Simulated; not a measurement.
```xyz
108
Lattice="8.6483 -0.0002 -0.1077 0.0004 8.6490 -0.0090 -0.9207 -2.6523 24.6036" Properties=species:S:1:pos:R:3 pbc="T T T"
Si     6.6160     5.2793     1.7651
Si     3.9888     6.7266     1.5683
Si     5.2869     1.2587     0.9252
Si     1.3303     3.7605     1.9147
Si     0.9754     1.1437     0.7454
B      5.3086     5.6128     0.2241
B      3.1081     7.6926    -0.0195
Si     3.1946     3.2789     0.6592
Si    -0.9154     3.4043     0.7638
Si     7.6497    -0.8993     0.7195
Si     7.6571     2.5531     4.1226
Si     4.2917     4.2961     4.2258
Si     5.9848     7.9010     4.3561
Si     2.6456     0.8929     4.2964
Si     0.8462     6.2336     4.3102
Si     5.8237     3.2379     2.6637
Si     2.5901     5.3753     2.9849
Si     4.3941     0.0762     2.8341
Si     0.8867     1.7489     3.0295
Si     7.6542     7.0651     2.9607
Si     6.9586     5.2739     6.9203
Si     3.4459     6.9158     7.0017
Si     5.1834     1.8292     7.0334
Si     1.6769     3.5302     6.9955
Si    -0.0083     0.0715     7.0906
Si     5.1608     6.0593     5.5957
Si     1.7268     7.8865     5.7126
Si     3.4359     2.6425     5.6721
Si    -0.0458     4.3720     5.5525
Si     6.8867     0.9595     5.6786
Si     7.7591     2.6923     9.6489
Si     4.3537     4.4499     9.7484
Si     6.0854    -0.8452     9.7253
Si     2.6316     0.8546     9.6023
Si     0.8932     6.1078     9.9359
Si     6.0539     3.6076     8.3252
Si     2.5500     5.2433     8.4327
Si     4.3814     0.0068     8.3071
Si     0.8407     1.8083     8.3940
Si     7.8433     6.9658     8.3657
Si     6.9352     5.2781    12.6259
Si     3.6792     7.2866    12.7079
Si     5.1158     1.7546    12.3922
Si     1.8467     3.3535    12.3340
Si     0.2497     0.5780    12.2739
Si     5.1996     6.1732    11.2032
Si     1.9022    -0.7214    11.1959
Si     3.5032     2.5721    10.8952
Si    -0.0652     4.3087    11.2633
Si     6.9007     0.9706    11.0038
B      6.4625     2.8488    15.1819
B      4.2437     5.0062    15.0791
Si     6.4041    -1.3052    14.4813
Si     2.0817     2.7471    14.5865
Si     0.1903     5.1032    14.5978
Si     5.1680     3.7909    13.6205
Si     2.9104     5.2241    13.4945
Si     4.2223     0.7339    14.3689
Si     0.1265     0.7482    14.6202
Si     8.3521     7.1505    13.2054
Mo     4.3872     5.0745    17.4894
Mo    -0.0308     5.0564    17.5377
Mo     2.1693     2.8875    17.5438
Mo     4.3609     0.7043    17.5212
Mo     6.4808     2.9229    17.5228
Mo    -0.0071     0.7320    17.5618
Mo     2.1854    -1.4538    17.5156
Mo     6.4635    -1.4469    17.3632
Mo     4.3289     2.8903    15.8927
Mo    -0.0680     2.9149    15.9470
Mo     2.2086     0.6964    16.0270
Mo     4.2383    -1.4591    15.6284
Mo     6.4756     0.7906    15.8312
Mo    -0.0181    -1.4345    15.9539
Mo     2.2119     5.0153    15.9623
Mo     6.4796     5.0116    15.4806
Mo     4.3804     5.0600    20.7033
Mo     0.0436     5.0542    20.7216
Mo     2.2148     2.8801    20.7019
Mo     4.3783     0.7313    20.7129
Mo     6.5370     2.8939    20.6722
Mo     0.0473     0.7256    20.7274
Mo     2.2189    -1.4237    20.7084
Mo     6.5313    -1.4246    20.6711
Mo     4.3520     2.8924    19.1511
Mo     0.0311     2.8926    19.1849
Mo     2.1925     0.7175    19.1713
Mo     4.3568    -1.4283    19.1313
Mo     6.5071     0.7189    19.1100
Mo     0.0239    -1.4335    19.1929
Mo     2.1917     5.0589    19.1457
Mo     6.5127     5.0728    19.1024
Mo     4.4107     5.0944    24.0245
Mo     0.0932     5.0290    23.9164
Mo     2.2552     2.9190    23.9432
Mo     4.4406     0.7472    24.1440
Mo     6.5248     2.9114    23.9463
Mo     0.1279     0.7518    23.9107
Mo     2.2506    -1.4861    23.9563
Mo     6.5131    -1.3911    23.9397
Mo     4.3877     2.9017    22.3820
Mo     0.0660     2.8911    22.3473
Mo     2.2674     0.7342    22.3708
Mo     4.3867    -1.4263    22.3465
Mo     6.5331     0.7386    22.3156
Mo     0.0665    -1.4399    22.3826
Mo     2.2429     5.0417    22.2729
Mo     6.5462     5.0627    22.2935
```

The first 60 atoms are the substrate (Si), the rest the film (Mo).

All values below come from PBE (plane waves to 420 eV, PAW). Scalar-relativistic, without spin–orbit coupling; the runs are not spin-polarised; PBE gaps are too small against experiment. Its k-point mesh 3×3×1, Fermi–Dirac width 0.05 eV.

**Question.** Describe the bonding at the interfaces and give the barriers.

**Answer.** A periodic stack without vacuum, bcc Mo (0 0 1) on silicon (0 0 1), B on 2 of 5 substrate sites at each interface (film strained to the substrate, started from cuts of the bulks and a machine-learned relaxation; slabs Si56B4 and Mo48, which can lie off the formulas): substrate slab Si56B4, film Mo48, surface cells [[-3, -1], [-1, -2]] and [[-2, 2], [-2, -2]], film strained by -3.3 and -3.3 %, outermost planes Si/Si and Mo/Mo as cut, which need not be the usual terminations and can put a slab off its formula.
* **interface area**: 74.8 Å²
* **period**: 24.59 Å
* **heights between the nearest atoms of the two slabs at the two interfaces**: 0.30 and 0.42 Å
* **Mo–Si contacts across the interfaces within 1.22 times the sum of covalent radii**: 63, mean 2.68 Å
* **B–Mo contacts across the interfaces within 1.22 times the sum of covalent radii**: 20, mean 2.27 Å
* **hole barrier (PBE)**: 0.22 eV
* **electron barrier (PBE)**: 0.39 eV
